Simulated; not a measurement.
Starting geometry of a relaxation of a model of amorphous Mo30N15, as a machine-learned potential (CHGNet) left it. It is a model cell: composition and starting density were chosen by hand, and all elements were melted together. Formal charges leave 135 electrons over.

```
CELL_PARAMETERS angstrom
      8.31623     0.00000     0.00000
      0.00000     8.31623     0.00000
      0.00000     0.00000     8.31623
ATOMIC_POSITIONS crystal
  Mo 0.45818 0.06616 0.93046
  Mo 0.11938 0.15467 0.97360
  Mo 0.85074 0.64850 0.29255
  Mo 0.03188 0.46692 0.48625
  Mo 0.36496 0.62839 0.64502
  Mo 0.65673 0.39349 0.42469
  Mo 0.79888 0.35669 0.72954
  Mo 0.48455 0.39804 0.87573
  Mo 0.03482 0.16263 0.29721
  Mo 0.81810 0.02770 0.84051
  Mo 0.08476 0.45979 0.12747
  Mo 0.76385 0.25869 0.10350
  Mo 0.69957 0.05760 0.39833
  Mo 0.35283 0.96218 0.23512
  Mo 0.57942 0.75931 0.44317
  Mo 0.05038 0.14089 0.64065
  Mo 0.33656 0.32927 0.56160
  Mo 0.40593 0.00103 0.59622
  Mo 0.85408 0.63179 0.92045
  Mo 0.32833 0.58025 0.32361
  Mo 0.41852 0.27227 0.21004
  Mo 0.14334 0.85046 0.44932
  Mo 0.12932 0.45917 0.80589
  Mo 0.87033 0.79831 0.60421
  Mo 0.04952 0.84856 0.11532
  Mo 0.14593 0.85502 0.79294
  Mo 0.34543 0.71727 0.99634
  Mo 0.59762 0.55438 0.12364
  Mo 0.59074 0.77929 0.80214
  Mo 0.69936 0.88018 0.11220
  N  0.09415 0.65704 0.29527
  N  0.65418 0.21239 0.86673
  N  0.91102 0.05410 0.08295
  N  0.48360 0.75650 0.21004
  N  0.66041 0.94068 0.62189
  N  0.34693 0.47691 0.07754
  N  0.57197 0.08265 0.16514
  N  0.55820 0.44957 0.64609
  N  0.50181 0.19247 0.45158
  N  0.25526 0.07973 0.77970
  N  0.92981 0.56595 0.69222
  N  0.94141 0.00471 0.46291
  N  0.20880 0.34295 0.34315
  N  0.88447 0.38897 0.28669
  N  0.10169 0.65982 0.95605
```

These are PBE, scalar-relativistic without spin-orbit coupling (plane waves to 420 eV, PAW) values and carry that method's errors. Sampling: one k-point at (1/4, 1/4, 1/4); Fermi-Dirac width 0.1 eV; no spin polarisation, though the count of electrons is odd. One k-point is coarse where levels lie close to the Fermi energy, as here: forces can move by some tenths of an eV/Å on a denser mesh. The cell may change its volume and shape.

Cut-offs for bonds: Mo-Mo 3.04 Å, Mo-N 2.50 Å, N-N 1.70 Å. Two cations that share two anions don't count as bonded, nor two that share one unless they lie closer than Mo-Mo 2.95 Å.

Task: What does the relaxation do?

Result: The energy falls by 89 meV/atom in 47 steps, and the largest force component goes from 1.05 to 0.020 eV/Å. The calculation finished and met its thresholds. The volume changes by +0.3 %, to 576.8 Å³ (the energy change holds a step of up to some meV/atom where a fresh plane-wave basis is taken at the new cell). Stress components of up to 0.0 GPa stay. Mean coordination at one set of cut-offs (metal atoms count anions alone where O, N, F or Cl are present): Mo 2.80 to 2.63, N 5.60 to 5.27.

Task: Which 12 atoms move most, and how (Å, apart from the cell's own change and a common shift)?

Result: 
```
atom     dx     dy     dz
----  -----  -----  -----
N31    0.47   0.55  -0.45
N45   -0.14   0.48  -0.40
Mo7    0.29  -0.08   0.46
N44   -0.39   0.37  -0.03
Mo4   -0.17  -0.41   0.24
Mo28   0.07  -0.06   0.49
N36   -0.36  -0.18  -0.29
Mo11  -0.22  -0.43   0.02
Mo23   0.10   0.39   0.16
Mo3    0.42   0.10  -0.01
Mo20  -0.25  -0.30   0.14
Mo26   0.33   0.16  -0.17
```
